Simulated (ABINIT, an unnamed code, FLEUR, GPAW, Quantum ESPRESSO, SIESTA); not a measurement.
**Code comparison for CaCu₂P₂ (I4/mmm, 5 atoms in the cell)**

Self-consistent single point.

```yaml
crystal:
  lattice:
    - [-2.00325, 2.00325, 4.83650]
    - [2.00325, -2.00325, 4.83650]
    - [2.00325, 2.00325, -4.83650]
  atoms:
    - { symbol: Ca, position: [0.00000, 0.00000, 0.00000] }
    - { symbol: Cu, position: [0.75000, 0.25000, 0.50000] }
    - { symbol: Cu, position: [0.25000, 0.75000, 0.50000] }
    - { symbol: P, position: [0.61878, 0.61878, 0.00000] }
    - { symbol: P, position: [0.38122, 0.38122, 0.00000] }
```

All programs got the same cell, k-point mesh and kind of occupations (in the unnamed code's words: kpoints.mp_grid.grid = 9 9 9; scf.occupations.method = gaussian; scf.occupations.width = 0.1 eV); potentials, basis and cutoffs are each program's usual ones.

| code | model | pressure (GPa) | largest force (eV/Å) | k-points | cutoff |
|---|---|---|---|---|---|
| unnamed code | LDA (PW92), PAW files made with PBE | -5.93 | 0.264 | 75 | default |
| GPAW | LDA (Perdew-Wang 92), GPAW PAW datasets LDA (gpaw-data 1.0.1) | -5.33 | 0.223 | 75 | 800 eV |
| FLEUR | LDA (Vosko-Wilk-Nusair), all-electron FLAPW (FLEUR), scalar-relativistic valence | – | 0.276 | 75 | Kmax 4 1/bohr |
| ABINIT | LDA (PW92), PAW (JTH v2.0 LDA PAW) | -6.08 | 0.260 | 75 | 30 Ha |
| SIESTA | LDA PW92, numerical atomic orbitals TZP, PseudoDojo LDA standard norm-conserving potentials (rewritten from UPF to PSML) | -1.64 | 0.535 | 365 | grid 350 Ry |
| Quantum ESPRESSO | LDA (PZ), PSlibrary PAW (LDA) pseudopotentials | -6.02 | 0.260 | 75 | 55 Ry |

A dash marks a value that a program does not give, or that is left out as unsure.

No clean gap comes from the unnamed code, GPAW, ABINIT, SIESTA and Quantum ESPRESSO: levels at the Fermi energy touch, overlap or are partly filled at this smearing.

The spread over the programs that give each value: pressure within 4.44 GPa; largest force within 0.312 eV/Å.

The starting cell comes from a database of computed structures (which also holds hypothetical and non-ambient phases and stackings), without a prior relaxation at this level. On the unnamed code's run: Spin polarisation is off. In the base run, with a pressure of about -6 GPa the cell is away from its equilibrium volume at this level. The run gives no clean gap (levels at the Fermi energy touch, overlap or are partly filled at this smearing), which alone does not show that the compound is a metal.

Why do the programs differ, and what cannot be compared?

Differences of this kind can come from the potentials, where these differ, and from what each basis and cutoff leave unconverged. The valence holds different numbers of electrons (unnamed code 58, GPAW 42, FLEUR 42, ABINIT 58, SIESTA 58, Quantum ESPRESSO 42). The zero of total energies and Fermi levels follows the potentials and each program's conventions, so they are not compared here. SIESTA uses small atom-centred bases, whose incompleteness enters pressures, forces and empty levels differently from a plane-wave cutoff. FLEUR treats all electrons, but the usual bases taken here (sphere radii, linearisation, local orbitals, empty states) were not tested for convergence, so the values are no reference for the others. The unnamed code's pressure is given at a fixed set of plane waves, as the other plane-wave codes print theirs; with its correction for the finite basis it is -5.89 GPa. The same LDA comes in different parametrisations, which differ slightly. The programs reduce the same mesh by symmetry to different extents, which changes the work and not the result. In the pressure, SIESTA (by 4.34) lies more than 1 GPa from the median of the plane-wave programs. In the force vectors, SIESTA (by 0.274) lies more than 0.08 eV/Å from the median of the plane-wave programs.

Left out of this page: Elk (not drawn, or without a comparable value).

Keys are those of the unnamed code.
